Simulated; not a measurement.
**La with two functionals, La → Lu**

The parent structure is La (space group P6_3/mmc, No. 194; a = 3.770 Å, c = 12.081 Å).

(Cell as relaxed with PBE.)

Levels (PAW): PBE (420 eV, spin-orbit coupling left out); r2SCAN (500 eV, no spin-orbit coupling).

Each level relaxes its own structure.

```tsv
base	PBE	r2SCAN
volume per atom	37.18 Å³	37.33 Å³
lattice parameter a	3.770 Å	3.786 Å
band gap	zero	zero
```

One thing is altered: every La is replaced by Lu, then cell and atoms are relaxed. The double-hcp (dhcp) stacking of La is kept, so this is a hypothetical form of Lu, which is hcp in nature.

```tsv
quantity	PBE	r2SCAN
c/a ratio	3.207	[?]
shortest interatomic distance	3.426 Å	[?]
```

Question: What does r2SCAN give?

Answer: 
- c/a ratio, r2SCAN: 3.193
- shortest interatomic distance, r2SCAN: 3.424 Å

PBE's c/a ratio lies 0.014 above r2SCAN's; PBE's shortest interatomic distance lies 0.002 Å above r2SCAN's (0.1 %). Neither level is exact; r2SCAN is the comparison here, not a measurement.

Stability against distortions was not tested.
